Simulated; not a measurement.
A structure of (Ga,La)N alloy cell Ga3LaN4 (wurtzite start) off equilibrium:

```
CELL_PARAMETERS angstrom
      7.18264     0.00000     0.00000
      0.00000     5.73221     0.00000
      0.00000     0.00000     5.34007
ATOMIC_POSITIONS crystal
  Ga 0.00000 0.32764 0.99135
  La 0.50000 0.29344 0.98772
  Ga 0.21947 0.83390 0.99692
  Ga 0.78053 0.83390 0.99692
  Ga 0.21947 0.16610 0.49692
  Ga 0.78053 0.16610 0.49692
  La 0.50000 0.70656 0.48772
  Ga 0.00000 0.67236 0.49135
  N  0.00000 0.34514 0.36511
  N  0.50000 0.27219 0.44618
  N  0.20771 0.85098 0.35991
  N  0.79229 0.85098 0.35991
  N  0.20771 0.14902 0.85991
  N  0.79229 0.14902 0.85991
  N  0.50000 0.72781 0.94618
  N  0.00000 0.65485 0.86511
```

Computed with PBE (plane waves to 420 eV, PAW). No spin–orbit coupling. Its k-point mesh 3×4×4, Fermi–Dirac width 0.01 eV.

What forces act on the atoms (eV/Å, in the order given), and what is the pressure?


| atom | Fx | Fy | Fz |
|---|---|---|---|
| Ga1 | 0.000 | -0.103 | -0.101 |
| La2 | 0.000 | -0.277 | -0.262 |
| Ga3 | 0.249 | 0.249 | 0.139 |
| Ga4 | -0.249 | 0.249 | 0.139 |
| Ga5 | 0.249 | -0.249 | 0.139 |
| Ga6 | -0.249 | -0.249 | 0.139 |
| La7 | 0.000 | 0.277 | -0.262 |
| Ga8 | 0.000 | 0.103 | -0.101 |
| N9 | 0.000 | 0.255 | -0.045 |
| N10 | 0.000 | 0.235 | 0.120 |
| N11 | 0.009 | -0.087 | 0.005 |
| N12 | -0.009 | -0.087 | 0.005 |
| N13 | 0.009 | 0.087 | 0.005 |
| N14 | -0.009 | 0.087 | 0.005 |
| N15 | 0.000 | -0.235 | 0.120 |
| N16 | 0.000 | -0.255 | -0.045 |

Pressure: 1.26 GPa.
